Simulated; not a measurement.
An input for Ag-slab alone, frozen as in the stack:

Input:
```yaml
crystal:
  lattice:
    - [2.988204305, 0.0, 0.0]
    - [-1.494102153, 2.58786084, 0.0]
    - [0.0, 0.0, 33.719]
  atoms:
    - { symbol: Ag, position: [0.666666667, 0.333333333, 0.523850147] }
    - { symbol: Ag, position: [0.0, 0.0, 0.592550176] }
    - { symbol: Ag, position: [0.333333333, 0.666666667, 0.660012176] }
    - { symbol: Ag, position: [0.666666667, 0.333333333, 0.727770916] }
  symmetry: { detect: true }
basis:
  ecutwfc: 420
  ecutrho_ratio: 4
  xc_grid: 2
kpoints:
  mp_grid: { grid: [18, 18, 1] }
hamiltonian:
  xc: pbe
  dispersion: d3bj
  pseudopotentials: { kind: paw }
scf:
  n_extra_bands: 18
  occupations: { method: fermi_dirac, width: 0.05 }
output:
  forces: true
  eigenvalues: true
efield:
  axis: 3
  dipole_correction: true
```

Method: PBE+D3(BJ) (plane waves to 420 eV, PAW). Spin–orbit coupling is left out. Its k-point mesh 18×18×1, Fermi–Dirac width 0.05 eV. A dipole correction is on.

### Question
What does the end of the output print (band table and long remarks left out, numbers rounded to eight decimals)?

### Answer
```
SCF converged after 6 iterations
Free energy (F): -30363.169610 eV
Harris-Foulkes:  -30363.169610 eV  (|F-HF|=4.74e-8)
Internal energy: -30363.159147 eV  (E = F + TS)
E sigma→0 (E₀):  -30363.164379 eV
Entropy (-TS):   -0.010463 eV (-2.616 meV/atom)
Fermi energy:    1.320139 eV
Dipole field:    D = 0.000411 V/Å  (p = 0.000592 e·Å, saw-weighted, corrected)
Work function:   Φ+ = 4.3860 eV   Φ− = 4.3998 eV
Levels:          The Fermi level and band energies are counted from a zero that moves with the ramp; work functions are not
--- Per-component energies (eV) ---
  E_band       = -2140.572229
  E_kinetic    = 2107.753000
  E_local      = -214060.595069  (includes V_loc(G=0)·N_el)
  E_nonlocal   = 321.326725
  E_hartree    = 106038.040549
  E_xc         = -737.294404
  E_vxc        = -936.477857  (∫ρ·V_xc dr)
  E_paw        = -15609.510710  (= ΣΔE_a)
  E_vpaw       = -1648.643823  (= ΣTr[D̂ρ^β])
  E_aug_tail   = 0.001258  (compensation charges beyond the density's cutoff)
  E_efield     = 0.000000  (sawtooth field / dipole correction)
  E_vefield    = -0.000247  (∫n·V_field dr)
  E_ewald      = 91578.825541
  E_disp       = -1.706038  (pairwise vdW)
  E_smearing   = -0.010463  (= −TS)
  E_closure    = 0.000000  (closes the sum)
  Σ components = -30363.169610   (vs F -30363.169610, Δ=0.00e0)
--- Forces (eV/Å), atoms counted from 1 ---
  atom   1  Ag     0.00000000    0.00000000     0.07385800
  atom   2  Ag    0.00000000    0.00000000    -0.06182529
  atom   3  Ag    0.00000000     0.00000000    -0.03561921
  atom   4  Ag     0.00000000     0.00000000     0.02359004
  max |Σ_I F_I| component: 3.53e-6 eV/Å
```

Cost: about 30 core-seconds (a rough figure).
